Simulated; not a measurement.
## (Ga,Zn)(N,O): Ga₇ZnN₇O

A 32-atom cell of (Ga,Zn)(N,O) started in the wurtzite structure, site fractions Ga 0.875, Zn 0.125, N 0.875, O 0.125, short-range order -0.05 in the first shell of the mixed sites (0 is random, a negative value favours unlike neighbours), space group P1 at the end.

The mixing enthalpy is taken against the end members in the wurtzite type, relaxed in the same cell and mesh.

Method: PBE (plane waves to 420 eV, PAW). No spin–orbit coupling; PBE gaps are too small against experiment. Its k-point mesh 4×4×2, Fermi–Dirac width 0.01 eV.

volume per atom: 11.93 Å³
Ga–N bonds: 1.957 Å on average, from 1.866 to 2.058 (48)
N–Zn bonds: 2.031 Å on average, from 1.974 to 2.085 (8)
Ga–O bonds: 2.075 Å on average, from 1.967 to 2.282 (8)
mixing enthalpy per site of the first mixed sublattice: 133 meV
departure of the mean lattice parameter from Vegard's line: +0.3 %
PBE gap over the mesh and listed points off it: 0.34 eV

```
CELL_PARAMETERS angstrom
      6.47611     0.00151    -0.00278
     -3.23675     5.60045    -0.00178
     -0.00450    -0.00594    10.52246
ATOMIC_POSITIONS crystal
  Zn 0.16755 0.33548 0.99780
  Ga 0.16743 0.33475 0.50488
  Ga 0.17252 0.83561 0.99481
  Ga 0.18181 0.84036 0.50640
  Ga 0.66230 0.32791 0.97967
  Ga 0.65988 0.32001 0.50687
  Ga 0.66317 0.83442 0.99292
  Ga 0.65963 0.83920 0.50501
  Ga 0.31950 0.16142 0.24971
  Zn 0.33131 0.16762 0.75482
  Ga 0.33126 0.66281 0.25041
  Ga 0.32940 0.66376 0.75100
  Ga 0.84121 0.16144 0.25154
  Ga 0.83879 0.17090 0.74994
  Ga 0.83745 0.67615 0.24158
  Ga 0.83665 0.66718 0.74789
  N  0.16564 0.33444 0.19599
  N  0.16387 0.33742 0.68642
  N  0.16601 0.82983 0.19035
  N  0.16218 0.82607 0.68573
  O  0.66856 0.33530 0.19647
  N  0.67543 0.33888 0.68660
  N  0.66395 0.83202 0.18799
  N  0.66816 0.83287 0.68728
  N  0.33449 0.16735 0.43681
  N  0.33472 0.16295 0.94832
  N  0.33489 0.66729 0.43787
  N  0.33698 0.67434 0.93594
  N  0.83224 0.16593 0.43728
  N  0.82733 0.16286 0.93662
  O  0.83143 0.66631 0.43373
  N  0.83426 0.66713 0.93935
```
